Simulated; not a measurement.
## Effect of tensor shear ε_xy = +0.57 % on Li

Start from Li in the bcc (W type) structure (space group Im-3m, No. 229; a = 3.435 Å; relaxed with 0.1 eV smearing). Axes: x, y, z lie along the cube axes.

Perturbation: tensor shear ε_xy = +0.57 % (engineering shear γ = 0.0114); the atoms relax in the strained cell.

Calculations: PBE (PAW; 420 eV plane waves; no spin-orbit coupling). Settings: 27×27×27 k-points, 0.1 eV Fermi–Dirac smearing.

The volume per atom is still 20.27 Å³ and the space group changes from Im-3m (No. 229) to Fmmm (No. 69). The shortest interatomic distance decreases by 0.011 Å, from 2.975 Å to 2.964 Å and the energy is nearly the same. The pressure (mean of the normal stresses, compression positive) remains 0.0 GPa and the band gap stays zero. The stress (xx, yy, zz, yz, xz, xy; compression positive) is (0.0, 0.0, 0.0, 0.0, 0.0, -0.1) GPa.

Final structure:

```
CELL_PARAMETERS angstrom
     -1.70780     1.70780     1.71759
      1.70780    -1.70780     1.71759
      1.72738     1.72738    -1.71759
ATOMIC_POSITIONS crystal
  Li 0.00000 0.00000 0.00000
```

Whether these cells are dynamically stable was not tested.
